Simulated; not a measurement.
A structure of rock-salt TaN (1 1 1) on wurtzite GaN (0 0 1) (film strained to the substrate, faces as cut) off equilibrium:

```
CELL_PARAMETERS angstrom
      3.21848     0.00000     0.05862
      1.60924     2.78728     0.03337
      0.88879    -1.12218    26.14733
ATOMIC_POSITIONS crystal
  Ga 0.67841 0.76195 0.06198
  Ga 0.28908 0.44901 0.16203
  N  0.63760 0.77415 0.13676
  N  0.35888 0.42277 0.03809
  Ga 0.56523 0.81321 0.26185
  Ga 0.17055 0.51895 0.36129
  N  0.51926 0.84223 0.33682
  N  0.24716 0.47061 0.23662
  Ga 0.43910 0.89785 0.46089
  Ga 0.03648 0.61752 0.56062
  N  0.38609 0.93912 0.53656
  N  0.12108 0.55406 0.43692
  N  0.96886 0.66695 0.63569
  N  0.22719 0.04790 0.72419
  N  0.47245 0.42847 0.81686
  N  0.74986 0.77356 0.90961
  Ta 0.64315 0.34132 0.67818
  Ta 0.82099 0.76674 0.77103
  Ta 0.09097 0.11821 0.86419
  Ta 0.40442 0.41416 0.95458
```

Calculation: PBE (plane waves to 420 eV, PAW). No spin–orbit coupling; the runs are not spin-polarised. Its k-point mesh 11×11×1, Fermi–Dirac width 0.05 eV.

Problem. What forces act on the atoms (eV/Å, in the order given), and what is the pressure?

Solution. 
| atom | Fx | Fy | Fz |
|---|---|---|---|
| Ga1 | 0.020 | 0.036 | -0.308 |
| Ga2 | 0.026 | 0.041 | -0.444 |
| N3 | -0.005 | 0.007 | 0.500 |
| N4 | 0.031 | -0.027 | -0.911 |
| Ga5 | 0.005 | 0.024 | -0.336 |
| Ga6 | -0.002 | 0.011 | 0.071 |
| N7 | -0.003 | 0.025 | 0.119 |
| N8 | -0.005 | 0.017 | 0.439 |
| Ga9 | -0.013 | 0.008 | 0.228 |
| Ga10 | -0.010 | -0.038 | 0.150 |
| N11 | -0.037 | 0.052 | -0.112 |
| N12 | 0.005 | 0.030 | -0.208 |
| N13 | 0.326 | -0.045 | 0.380 |
| N14 | 0.289 | -0.022 | 0.110 |
| N15 | -0.118 | 0.157 | 0.527 |
| N16 | 0.058 | 0.059 | 0.269 |
| Ta17 | -1.096 | 0.450 | -0.396 |
| Ta18 | 0.336 | -0.720 | -1.291 |
| Ta19 | 0.346 | -0.556 | 0.211 |
| Ta20 | -0.151 | 0.490 | 1.004 |

Pressure: -1.28 GPa.
